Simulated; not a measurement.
**PbS (space group Cmcm, No. 63; a cell from a computed database, its experimental status unchecked)**

```cif
data_Pb2S2
_chemical_formula_sum 'Pb2 S2'
_space_group_name_H-M_alt 'P 1'
_space_group_IT_number 1
_cell_length_a 6.22042
_cell_length_b 6.22042
_cell_length_c 4.26049
_cell_angle_alpha 90.000
_cell_angle_beta 90.000
_cell_angle_gamma 141.230
loop_
_space_group_symop_operation_xyz
  'x, y, z'
loop_
_atom_site_label
_atom_site_type_symbol
_atom_site_fract_x
_atom_site_fract_y
_atom_site_fract_z
_atom_site_occupancy
Pb1 Pb 0.87237 0.12763 0.75000 1
Pb2 Pb 0.12763 0.87237 0.25000 1
S1 S 0.64373 0.35627 0.75000 1
S2 S 0.35627 0.64373 0.25000 1
```

The values are results of r2SCAN+rVV10, without spin-orbit coupling, earlier PAW set, not measurements. k-mesh 9×9×8 (Γ-centred); smearing 0.05 eV (Fermi–Dirac).

```yaml
volume_per_atom: 25.81 Å³
density: 7.70 g/cm³
band_gap: 1.34 eV, indirect, k = (0.444, -0.444, 3/8) in the run's primitive reciprocal basis → near Y
total_energy: -6413.096 eV/atom (σ→0; compares only within this code and set-up)
```

With Pb present, leaving out spin-orbit coupling can change the band edges. Whether these cells are dynamically stable was not tested. This is not the structure that PbS has at room temperature and ambient pressure.
